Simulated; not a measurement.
A structure of TaS2 on TaS2 on TaS2 on TaS2 (TaS2 trigonal-prismatic (1H); facing S atop S, which symmetry holds and which is mostly a maximum against sliding) off equilibrium:

```xyz
12
Lattice="3.3128 0.0000 0.0000 -1.6564 2.8690 0.0000 0.0000 0.0000 39.8600" Properties=species:S:1:pos:R:3 pbc="T T T"
S      1.6564     0.9563     9.0000
Ta     0.0000     1.9127    10.5700
S      1.6564     0.9563    12.1400
S      1.6564     0.9563    15.2400
Ta     0.0000     1.9127    16.8100
S      1.6564     0.9563    18.3800
S      1.6564     0.9563    21.4800
Ta     0.0000     1.9127    23.0500
S      1.6564     0.9563    24.6200
S      1.6564     0.9563    27.7200
Ta     0.0000     1.9127    29.2900
S      1.6564     0.9563    30.8600
```

Computed with PBE+D3(BJ) (plane waves to 420 eV, PAW). Scalar-relativistic, without spin–orbit coupling; the runs are not spin-polarised. Its k-point mesh 15×15×1, Fermi–Dirac width 0.05 eV. A dipole correction is on.

Question: What forces act on the atoms (eV/Å, in the order given)?

Answer: 
```csv
atom,Fx,Fy,Fz
S1,0.000,0.000,-0.057
Ta2,0.000,0.000,0.249
S3,0.000,0.000,-0.368
S4,0.000,0.000,0.266
Ta5,0.000,0.000,0.020
S6,0.000,0.000,-0.283
S7,0.000,0.000,0.283
Ta8,0.000,0.000,-0.020
S9,0.000,0.000,-0.266
S10,0.000,0.000,0.368
Ta11,0.000,0.000,-0.249
S12,0.000,0.000,0.057
```
